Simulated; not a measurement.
## V2GeC, pressure series

The parent structure is V$_{2}$GeC (space group P6_3/mmc, No. 194; a = 2.969 Å, c = 12.087 Å; a cell from a computed database, its experimental status unchecked).

Cell and atoms are relaxed at each pressure.

Computed with an electronic-structure code, PBEsol, PAW, cutoff 420 eV, no spin-orbit coupling.

Notes on the quantities. enthalpy: H = E + PV relative to the base's energy.

```csv
variant,enthalpy,density
base,–,6.71 g/cm³
pressure −2 GPa,-0.14 eV/atom,6.65 g/cm³
pressure −1 GPa,-0.07 eV/atom,6.68 g/cm³
pressure 0.3 GPa,+0.02 eV/atom,6.72 g/cm³
pressure 0.7 GPa,+0.05 eV/atom,6.74 g/cm³
pressure 1.5 GPa,+0.11 eV/atom,6.76 g/cm³
pressure 3 GPa,+0.21 eV/atom,6.81 g/cm³
pressure 5 GPa,+0.36 eV/atom,6.88 g/cm³
pressure 7.5 GPa,+0.53 eV/atom,6.95 g/cm³
pressure 10 GPa,+0.70 eV/atom,7.02 g/cm³
```

Load acts through the strain it causes; cell and atoms are relaxed under it. Whether these cells are dynamically stable was not tested. Competing high-pressure phases were not computed. Seeded moments were not kept for the base. The final runs are not spin-polarised.
